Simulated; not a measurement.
**Effective masses and thermopower of GaAs under load (space group R3m)**

Data:

```
CELL_PARAMETERS angstrom
     -0.02126     2.83003     2.83003
      2.83003    -0.02126     2.83003
      2.83003     2.83003    -0.02126
ATOMIC_POSITIONS crystal
  Ga 0.99948 0.99948 0.99948
  As 0.25052 0.25052 0.25052
```

Computed with PBE with spin-orbit coupling, rigid bands (plane waves, PAW). Condition of this run: biaxial stress in (111) of -1.2 GPa (compression positive) (the target of the relaxation). How the cell was made: cell and atoms relaxed with PBEsol, then loaded as said.

```json
{
 "band_gap": "0.27 eV",
 "hole conductivity mass (300 K, dilute)": "0.34 mₑ",
 "effective density of states N_v (300 K)": "5.3e18 cm⁻³",
 "density_of_states_mass_holes": "0.36 mₑ",
 "Seebeck coefficient, p-type 1e19 cm⁻³, 300 K": "226 μV/K"
}
```

Rigid bands; masses and Seebeck coefficients take one relaxation time τ for all states and one kind of carrier; polarons and phonon drag are left out. Geometry: cell and atoms relaxed with PBEsol.
